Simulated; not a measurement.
## NiS2 under a change: pressure 1.5 GPa

The reference is NiS$_{2}$ (space group Pnnm, No. 58; a = 4.5226 Å, b = 5.4882 Å, c = 3.4805 Å; non-magnetic; a cell from a computed database, its experimental status unchecked).

Modification: a hydrostatic pressure of 1.5 GPa.

Method: PBEsol/PAW, without spin-orbit coupling. Settings: 10×9×13 k-points, 0.05 eV Fermi–Dirac smearing.

```tsv
quantity	base	changed	shift
volume per atom	14.40 Å³	14.23 Å³	-0.17 Å³
shortest interatomic distance	3.966 bohr	3.958 bohr	-0.008 bohr
enthalpy H = E + PV relative to the base's energy	–	+0.13 eV/atom	–
band gap	zero	zero	–
```

Load acts through the strain it causes; cell and atoms are relaxed under it. Whether these cells are dynamically stable was not tested. Seeded moments were not kept for the base. The base started in P2_1 and relaxed to Pnnm at this level. The final runs are not spin-polarised. NiS2 has a high density of states at the Fermi level and may be magnetic at this level.
